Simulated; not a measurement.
System: TaSe2 (P6₃/mmc, No. 194; undistorted form, which takes a superstructure on cooling). Method: PBE-D3(BJ) (PAW).

Run with plane-wave cutoff 500 eV, scalar-relativistic PAW data made under PBE.

Computed at the level's own relaxed cell.

### Question
What does this level give for the equilibrium volume per atom, lattice constant a and c axis length?

### Answer

- equilibrium volume per atom: 20.94 Å³/atom
- lattice constant a: 3.425 Å
- c axis length: 12.366 Å

Spin–orbit coupling is not included.

The computed numbers hold no vibrational or temperature effects.
